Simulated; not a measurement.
A set of related cells and their Bader charge of As.

Cell A: a supercell of 72 sites of GaN (wurtzite, P6₃mc) with As on a Ga site (3 N at 2.06 Å); spin state with PBE: run without spin, k-point mesh 3×3×2.
```xyz
72
Lattice="9.6551 0.0000 0.0000 -4.8276 8.3616 0.0000 0.0000 0.0000 10.4863" Properties=species:S:1:pos:R:3 pbc="T T T"
Ga     1.6092     0.9248     2.6157
Ga    -0.0049     1.8480     5.2366
N      1.6092     0.9302     4.5931
N      0.0018     1.8406     1.9649
Ga     1.6092     0.9322     7.8551
Ga    -0.0036     1.8424    10.4850
N      1.6092     0.9277     9.8270
N     -0.0008     1.8658     7.2095
Ga    -0.0107     3.7101     2.5481
Ga    -1.6204     4.6462     5.2366
N     -0.0552     3.6844     4.5128
N     -1.6235     4.6556     1.9649
Ga    -0.0179     3.7059     7.9212
Ga    -1.6246     4.6501    10.4850
N     -0.0293     3.6993     9.8873
N     -1.6029     4.6408     7.2095
Ga    -1.6128     6.5056     2.6157
Ga    -3.2184     7.4325     5.2397
N     -1.6082     6.5029     4.5931
N     -3.2184     7.4325     1.9678
Ga    -1.6065     6.5019     7.8551
Ga    -3.2184     7.4325    10.4750
N     -1.6104     6.5041     9.8270
N     -3.2184     7.4325     7.2101
Ga     4.8284     0.9295     2.6189
Ga     3.2233     1.8480     5.2366
N      4.8285     0.9296     4.5930
N      3.2166     1.8406     1.9649
Ga     4.8276     0.9291     7.8538
Ga     3.2219     1.8424    10.4850
N      4.8286     0.9296     9.8250
N      3.2192     1.8658     7.2095
Ga     3.2291     3.7101     2.5481
As     1.6092     4.6453     5.2493
N      3.2735     3.6844     4.5128
N      1.6092     4.6453     1.9461
Ga     3.2363     3.7059     7.9212
Ga     1.6092     4.6453    10.4376
N      3.2477     3.6993     9.8873
N      1.6092     4.6453     7.5435
Ga     1.6092     6.5158     2.5481
Ga    -0.0063     7.4418     5.2366
N      1.6092     6.5672     4.5128
N     -0.0161     7.4398     1.9649
Ga     1.6092     6.5241     7.9212
Ga    -0.0119     7.4435    10.4850
N      1.6092     6.5373     9.8873
N      0.0071     7.4294     7.2095
Ga     8.0451     0.9295     2.6189
Ga     6.4367     1.8581     5.2386
N      8.0449     0.9296     4.5930
N      6.4367     1.8581     1.9674
Ga     8.0459     0.9291     7.8538
Ga     6.4367     1.8581    10.4749
N      8.0449     0.9296     9.8250
N      6.4367     1.8581     7.2099
Ga     6.4367     3.7153     2.6189
Ga     4.8388     4.6462     5.2366
N      6.4367     3.7151     4.5930
N      4.8419     4.6556     1.9649
Ga     6.4367     3.7162     7.8538
Ga     4.8430     4.6501    10.4850
N      6.4367     3.7151     9.8250
N      4.8213     4.6408     7.2095
Ga     4.8312     6.5056     2.6157
Ga     3.2247     7.4418     5.2366
N      4.8266     6.5029     4.5931
N      3.2345     7.4398     1.9649
Ga     4.8248     6.5019     7.8551
Ga     3.2303     7.4435    10.4850
N      4.8287     6.5041     9.8270
N      3.2113     7.4294     7.2095
```

Cell B: a supercell of 72 sites of GaN (wurtzite, P6₃mc) with As on a N site (4 Ga at 2.26–2.28 Å); spin state with PBE: run without spin, k-point mesh 3×3×2.
```yaml
crystal:
  lattice:
    - [9.65512, 0.00000, 0.00000]
    - [-4.82756, 8.36158, 0.00000]
    - [0.00000, 0.00000, 10.48631]
  atoms:
    - { symbol: Ga, position: [0.22342, 0.11129, 0.24917] }
    - { symbol: Ga, position: [0.11152, 0.22243, 0.49954] }
    - { symbol: N, position: [0.21655, 0.10538, 0.43763] }
    - { symbol: N, position: [0.11132, 0.22233, 0.18961] }
    - { symbol: Ga, position: [0.21854, 0.10911, 0.75210] }
    - { symbol: Ga, position: [0.11023, 0.22178, 0.00152] }
    - { symbol: N, position: [0.21885, 0.10959, 0.93829] }
    - { symbol: N, position: [0.11095, 0.22214, 0.68790] }
    - { symbol: Ga, position: [0.22342, 0.44547, 0.24917] }
    - { symbol: Ga, position: [0.11124, 0.55582, 0.50002] }
    - { symbol: N, position: [0.21655, 0.44450, 0.43763] }
    - { symbol: N, position: [0.11128, 0.55589, 0.18859] }
    - { symbol: Ga, position: [0.21854, 0.44277, 0.75210] }
    - { symbol: Ga, position: [0.11127, 0.55586, 0.00133] }
    - { symbol: N, position: [0.21885, 0.44259, 0.93829] }
    - { symbol: N, position: [0.11138, 0.55609, 0.68826] }
    - { symbol: Ga, position: [0.22222, 0.77778, 0.25013] }
    - { symbol: Ga, position: [0.11124, 0.88876, 0.50002] }
    - { symbol: N, position: [0.22222, 0.77778, 0.43868] }
    - { symbol: N, position: [0.11128, 0.88872, 0.18859] }
    - { symbol: Ga, position: [0.22222, 0.77778, 0.75070] }
    - { symbol: Ga, position: [0.11127, 0.88873, 0.00133] }
    - { symbol: N, position: [0.22222, 0.77778, 0.93870] }
    - { symbol: N, position: [0.11138, 0.88862, 0.68826] }
    - { symbol: Ga, position: [0.55453, 0.11129, 0.24917] }
    - { symbol: Ga, position: [0.42946, 0.19225, 0.51019] }
    - { symbol: N, position: [0.55550, 0.10538, 0.43763] }
    - { symbol: N, position: [0.44128, 0.21589, 0.17824] }
    - { symbol: Ga, position: [0.55723, 0.10911, 0.75210] }
    - { symbol: Ga, position: [0.44251, 0.21836, 0.99229] }
    - { symbol: N, position: [0.55741, 0.10959, 0.93829] }
    - { symbol: N, position: [0.44133, 0.21599, 0.69571] }
    - { symbol: Ga, position: [0.55556, 0.44444, 0.21622] }
    - { symbol: Ga, position: [0.42946, 0.57054, 0.51019] }
    - { symbol: As, position: [0.55556, 0.44444, 0.43357] }
    - { symbol: N, position: [0.44128, 0.55872, 0.17824] }
    - { symbol: Ga, position: [0.55556, 0.44444, 0.74547] }
    - { symbol: Ga, position: [0.44251, 0.55749, 0.99229] }
    - { symbol: N, position: [0.55556, 0.44444, 0.93551] }
    - { symbol: N, position: [0.44133, 0.55867, 0.69571] }
    - { symbol: Ga, position: [0.55453, 0.77658, 0.24917] }
    - { symbol: Ga, position: [0.44418, 0.88876, 0.50002] }
    - { symbol: N, position: [0.55550, 0.78345, 0.43763] }
    - { symbol: N, position: [0.44411, 0.88872, 0.18859] }
    - { symbol: Ga, position: [0.55723, 0.78146, 0.75210] }
    - { symbol: Ga, position: [0.44414, 0.88873, 0.00133] }
    - { symbol: N, position: [0.55741, 0.78115, 0.93829] }
    - { symbol: N, position: [0.44391, 0.88862, 0.68826] }
    - { symbol: Ga, position: [0.88889, 0.11111, 0.25151] }
    - { symbol: Ga, position: [0.77757, 0.22243, 0.49954] }
    - { symbol: N, position: [0.88889, 0.11111, 0.43906] }
    - { symbol: N, position: [0.77767, 0.22233, 0.18961] }
    - { symbol: Ga, position: [0.88889, 0.11111, 0.74991] }
    - { symbol: Ga, position: [0.77822, 0.22178, 0.00152] }
    - { symbol: N, position: [0.88889, 0.11111, 0.93870] }
    - { symbol: N, position: [0.77786, 0.22214, 0.68790] }
    - { symbol: Ga, position: [0.88871, 0.44547, 0.24917] }
    - { symbol: Ga, position: [0.80775, 0.57054, 0.51019] }
    - { symbol: N, position: [0.89462, 0.44450, 0.43763] }
    - { symbol: N, position: [0.78411, 0.55872, 0.17824] }
    - { symbol: Ga, position: [0.89089, 0.44277, 0.75210] }
    - { symbol: Ga, position: [0.78164, 0.55749, 0.99229] }
    - { symbol: N, position: [0.89041, 0.44259, 0.93829] }
    - { symbol: N, position: [0.78401, 0.55867, 0.69571] }
    - { symbol: Ga, position: [0.88871, 0.77658, 0.24917] }
    - { symbol: Ga, position: [0.77757, 0.88848, 0.49954] }
    - { symbol: N, position: [0.89462, 0.78345, 0.43763] }
    - { symbol: N, position: [0.77767, 0.88868, 0.18961] }
    - { symbol: Ga, position: [0.89089, 0.78146, 0.75210] }
    - { symbol: Ga, position: [0.77822, 0.88977, 0.00152] }
    - { symbol: N, position: [0.89041, 0.78115, 0.93829] }
    - { symbol: N, position: [0.77786, 0.88905, 0.68790] }
```

Plane-wave PAW calculations with the program, its default PAW set, cutoff 420 eV. The structures are at rest with PBE, within the held lattices. Neutral cells; Fermi-Dirac smearing of at most 0.05 eV in the solids, energies taken to zero width. Larger cells are relaxed from a start prepared with the learned potential CHGNet, on a coarser mesh till forces fall under 0.03 eV/Å, which some starts already meet. The structures are the rest points that the relaxations reached, not proven lowest. No correction for cell size. A dispersion term ran beside these levels; it doesn't touch the electrons. Electrons of density maxima off the nuclei are shared among the atoms. Mean over the atoms, with the range where they differ; positive means electrons lost.

Problem. Predict the Bader charge of As (e) of each cell with PBE.

Solution. 
```csv
cell,PBE
A,1.25
B,-0.90
```

With PBE the value of A exceeds that of B by 2.15 e.
